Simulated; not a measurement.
# Response to strain in VN

The reference is VN in the rock salt structure (space group Fm-3m, No. 225; a = 4.118 Å; relaxed with 0.1 eV smearing). Axes: x, y, z lie along the cube axes.

Strains are applied to the cell and any free atomic positions relax; under biaxial strain the out-of-plane vector relaxes too.

All numbers come from PBE, without spin-orbit coupling, earlier PAW set.

Candidates:
(a) biaxial strain +3.17 %, plane normal [111], relaxed out of plane
(b) isotropic strain −1.28 %
(c) strain tensor (xx, yy, zz, yz, xz, xy) = (+0.37, −0.49, −1.06, −0.31, +0.25, −0.61) %

Notes on the quantities. energy relative to the base: free energy F.

Task: Order them by energy relative to the base, lowest first.

Result: (c) strain tensor (xx, yy, zz, yz, xz, xy) = (+0.37, −0.49, −1.06, −0.31, +0.25, −0.61) % (+3.3 meV/atom), (b) isotropic strain −1.28 % (+13 meV/atom), (a) biaxial strain +3.17 %, plane normal [111], relaxed out of plane (+26 meV/atom)

Whether these cells are dynamically stable was not tested. Starting moments died away, wholly or in part, for the base; another magnetic solution may exist. The final runs are not spin-polarised.
